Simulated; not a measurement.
Input for BN 9H (hccchhchc) (a stacking that need not occur in nature):

Input:
```yaml
crystal:
  lattice:
    - [2.563050381, 0.0, 0.0]
    - [-1.28152519, 2.21966674, -0.000000018]
    - [0.0, -0.000000151, 18.834496655]
  atoms:
    - { symbol: B, position: [0.0, 0.0, 0.0] }
    - { symbol: N, position: [0.0, 0.0, 0.0833333] }
    - { symbol: B, position: [0.6666667, 1.3333333, 0.1111111] }
    - { symbol: N, position: [0.6666667, 1.3333333, 0.1944444] }
    - { symbol: B, position: [0.3333333, 0.6666667, 0.2222222] }
    - { symbol: N, position: [0.3333333, 0.6666667, 0.3055556] }
    - { symbol: B, position: [0.0, 0.0, 0.3333333] }
    - { symbol: N, position: [0.0, 0.0, 0.4166667] }
    - { symbol: B, position: [0.6666667, 1.3333333, 0.4444444] }
    - { symbol: N, position: [0.6666667, 1.3333333, 0.5277778] }
    - { symbol: B, position: [0.0, 0.0, 0.5555556] }
    - { symbol: N, position: [0.0, 0.0, 0.6388889] }
    - { symbol: B, position: [0.6666667, 1.3333333, 0.6666667] }
    - { symbol: N, position: [0.6666667, 1.3333333, 0.75] }
    - { symbol: B, position: [0.3333333, 0.6666667, 0.7777778] }
    - { symbol: N, position: [0.3333333, 0.6666667, 0.8611111] }
    - { symbol: B, position: [0.6666667, 1.3333333, 0.8888889] }
    - { symbol: N, position: [0.6666667, 1.3333333, 0.9722222] }
basis:
  ecutwfc: 420
  ecutrho_ratio: 4
  xc_grid: 2
kpoints:
  mp_grid: { grid: [9, 9, 2] }
hamiltonian:
  xc: pbe
  dispersion: none
  pseudopotentials: { kind: paw }
scf:
  n_extra_bands: 10
  occupations: { method: fermi_dirac, width: 0.01 }
output:
  forces: true
  stress: true
  eigenstates:
    kpoints:
      - [0, 0, 0]
      - [0.5, 0, 0]
      - [0.5, 0, 0.5]
    e_range: [-4.0, 6.0]
    localisation: true
relax:
  f_tol: 0.01
  max_steps: 60
  cell: { stress_tol: 0.03 }
```

Calculation: PBE (plane waves to 420 eV, PAW). Scalar-relativistic, without spin–orbit coupling. Its k-point mesh 9×9×2, Fermi–Dirac width 0.01 eV.

What does the end of the output print (band table and long remarks left out, numbers rounded to eight decimals)?


```
SCF converged after 8 iterations
Free energy (F): -4880.362815 eV
Harris-Foulkes:  -4880.362815 eV  (|F-HF|=0.00e0)
Internal energy: -4880.362815 eV  (E = F + TS)
E sigma→0 (E₀):  -4880.362815 eV
Fermi energy:    13.660024 eV
--- Per-component energies (eV) ---
  E_band       = 230.794555
  E_kinetic    = 1666.015717
  E_local      = -1589.688103  (includes V_loc(G=0)·N_el)
  E_nonlocal   = 508.670804
  E_hartree    = 445.974855
  E_xc         = -839.955439
  E_vxc        = -1044.682331  (∫ρ·V_xc dr)
  E_paw        = -1857.596316  (= ΣΔE_a)
  E_vpaw       = -201.472152  (= ΣTr[D̂ρ^β])
  E_aug_tail   = 0.000912  (compensation charges beyond the density's cutoff)
  E_ewald      = -3213.785244
  E_smearing   = 0.000000  (= −TS)
  E_closure    = 0.000000  (closes the sum)
  Σ components = -4880.362815   (vs F -4880.362815, Δ=0.00e0)
--- Forces (eV/Å), atoms counted from 1 ---
  atom   1  B     0.00000000     0.00000000     0.00001966
  atom   2  N      0.00000000    0.00000000    -0.00001236
  atom   3  B      0.00000000    0.00000000    -0.00012006
  atom   4  N     0.00000000     0.00000000     0.00007655
  atom   5  B      0.00000000    0.00000000    -0.00007341
  atom   6  N     0.00000000    0.00000000    -0.00000645
  atom   7  B      0.00000000     0.00000000     0.00002448
  atom   8  N     0.00000000     0.00000000     0.00005978
  atom   9  B      0.00000000     0.00000000     0.00006867
  atom  10  N      0.00000000     0.00000000     0.00003830
  atom  11  B     0.00000000    0.00000000    -0.00004136
  atom  12  N     0.00000000     0.00000000     0.00001116
  atom  13  B      0.00000000    0.00000000    -0.00011875
  atom  14  N     0.00000000     0.00000000     0.00007640
  atom  15  B      0.00000000     0.00000000     0.00002883
  atom  16  N      0.00000000    0.00000000    -0.00004052
  atom  17  B      0.00000000    0.00000000    -0.00007600
  atom  18  N      0.00000000     0.00000000     0.00008497
  max |Σ_I F_I| component: 1.20e-7 eV/Å
--- Stress (GPa, compression-positive) ---
        0.000531      0.000000       0.000000
       0.000000       0.000531       0.000000
        0.000000       0.000000       0.004091
  P = ⅓ Tr σ = 0.0017 GPa (0.017 kbar)
--- Relaxed structure (6 steps of the walk, 6 accepted, 2 SCFs on fresh bases) ---
  F+E_penalty+E_count = -4880.36281473 eV   max|allowed force component| = 1.201e-4 eV/Å   (the final SCF, on the basis selected at the relaxed cell)
  cell:  # Å, volume = 107.2593 Å³
    - [2.55909696, 0.0, 0.0]
    - [-1.27954848, 2.21624298, 0.0]
    - [0.0, 0.0, 18.91171372]
  atoms:
    - { symbol: B, position: [0.0, 0.0, 0.00010584] }
    - { symbol: N, position: [0.0, 0.0, 0.08379819] }
    - { symbol: B, position: [0.66666667, 1.33333333, 0.11157980] }
    - { symbol: N, position: [0.66666667, 1.33333333, 0.19457617] }
    - { symbol: B, position: [0.33333333, 0.66666667, 0.22223015] }
    - { symbol: N, position: [0.33333333, 0.66666667, 0.30527990] }
    - { symbol: B, position: [0.0, 0.0, 0.33291026] }
    - { symbol: N, position: [0.0, 0.0, 0.41594659] }
    - { symbol: B, position: [0.66666667, 1.33333333, 0.44381343] }
    - { symbol: N, position: [0.66666667, 1.33333333, 0.52749144] }
    - { symbol: B, position: [0.0, 0.0, 0.55551907] }
    - { symbol: N, position: [0.0, 0.0, 0.63915149] }
    - { symbol: B, position: [0.66666667, 1.33333333, 0.66693699] }
    - { symbol: N, position: [0.66666667, 1.33333333, 0.74991014] }
    - { symbol: B, position: [0.33333333, 0.66666667, 0.77778783] }
    - { symbol: N, position: [0.33333333, 0.66666667, 0.86148057] }
    - { symbol: B, position: [0.66666667, 1.33333333, 0.88925218] }
    - { symbol: N, position: [0.66666667, 1.33333333, 0.97222997] }
```

Cost: roughly 70 core-seconds.
